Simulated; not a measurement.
**Parameter sweep on InAgTe2 (I-42d, 8 atoms in the cell)**

```xyz
8
Lattice="-3.1861 3.1861 6.2237 3.1861 -3.1861 6.2237 3.1861 3.1861 -6.2237" Properties=species:S:1:pos:R:3 pbc="T T T"
In     0.0000     0.0000     6.2237
In     3.1861     0.0000     3.1118
Te     1.6682     1.5930     1.5559
Te     1.5930     4.7039    -1.5559
Te     1.5178     1.5930     7.7796
Te     1.5930    -1.5178     4.6678
Ag     0.0000     0.0000     0.0000
Ag     0.0000     3.1861     3.1118
```

Base run A: PBE, self-consistent single point.

Its settings: kpoints.mp_grid.grid = 5 5 5; hamiltonian.xc = pbe; hamiltonian.pseudopotentials = {kind: paw} (the program's default PAW files); scf.occupations.method = gaussian; scf.occupations.width = 0.1 eV.

The starting cell comes from a database of published, mostly measured structures (it also holds non-ambient and calculated ones), without a prior relaxation at this level. Its lattice was rescaled by a random factor within 2.5 % of one. Spin-orbit coupling is off. In the base run, with a pressure of about 6 GPa the cell is away from its equilibrium volume at this level. In the base run, forces exceed 1 eV/Å. The program's pressure includes its estimate of the finite-basis (Pulay) stress.

 

Runs:
- B: hamiltonian.xc: pbe → lda [LDA (PW92)]
- C: hamiltonian.xc: pbe → pbesol [PBEsol]
- D: hamiltonian.xc: pbe → rpbe [RPBE]
- E: hamiltonian.xc: pbe → revpbe [revPBE]
- F: hamiltonian.xc: pbe → blyp [BLYP]
- G: hamiltonian.xc: pbe → r2scan [r2SCAN]

```tsv
run	pressure (GPa)	largest force (eV/Å)	gap on the mesh (eV)
A	5.79	1.083	0.551
B	1.25	1.100	0.323
C	3.00	1.098	0.449
D	(withheld)	1.058	0.674
E	7.11	1.064	0.641
F	(withheld)	1.082	0.473
G	(withheld)	0.971	1.009
```

Task: Some entries are withheld; supply them.

Result: 
- D, pressure (GPa): 7.61
- F, pressure (GPa): 8.86
- G, pressure (GPa): 4.67

Keys are those of the program.
